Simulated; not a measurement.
# ZnSnP2, response to strain

Consider ZnSnP2 in the chalcopyrite structure (space group I-42d, No. 122; a = 5.6217 Å, c = 11.2815 Å). Axes: x, y, z lie along a, b, c of the conventional cell.

Strains are applied to the cell and any free atomic positions relax; under biaxial strain the out-of-plane vector relaxes too; under stress the whole cell relaxes.

All numbers come from an electronic-structure code, PBEsol, PAW, cutoff 420 eV, no SOC.

Notes on the quantities. energy relative to the base: free energy F.

```json
[
 {"case": "base", "band gap": "0.80 eV", "electron mass": "0.070 mₑ along c, 0.065 mₑ across (at Γ)", "energy relative to the base": "0 meV/atom"},
 {"case": "biaxial strain −3.11 %, plane normal [001], relaxed out of plane", "band gap": "0.79 eV", "electron mass": "0.094 mₑ out of plane, 0.068 mₑ in plane (at Γ)", "energy relative to the base": "+16 meV/atom"},
 {"case": "biaxial strain +4.05 %, plane normal [001], relaxed out of plane", "band gap": "0.40 eV", "electron mass": "0.039 mₑ out of plane, 0.059 mₑ in plane (at Γ)", "energy relative to the base": "+23 meV/atom"},
 {"case": "isotropic strain −3.56 %", "band gap": "0.95 eV", "electron mass": "–", "energy relative to the base": "+66 meV/atom"},
 {"case": "uniaxial strain ε_zz = −0.45 %", "band gap": "0.82 eV", "electron mass": "0.071 mₑ along z, 0.068 mₑ across (at Γ)", "energy relative to the base": "+0.2 meV/atom"},
 {"case": "tensor shear ε_xz = +0.71 %", "band gap": "0.75 eV", "electron mass": "0.070 mₑ along z, 0.065 mₑ across (at Γ)", "energy relative to the base": "+0.8 meV/atom"},
 {"case": "tensor shear ε_xy = +3.50 %", "band gap": "0.43 eV", "electron mass": "0.067 mₑ along z, 0.058 mₑ across (at Γ)", "energy relative to the base": "+18 meV/atom"},
 {"case": "uniaxial stress, 0.5 GPa tension along z", "band gap": "0.77 eV", "electron mass": "0.071 mₑ along z, 0.064 mₑ across (at Γ)", "energy relative to the base": "+0.2 meV/atom"}
]
```

Effective masses come from finite differences of ±0.01 Å⁻¹. Beyond what the load breaks, stability against distortions was not tested.
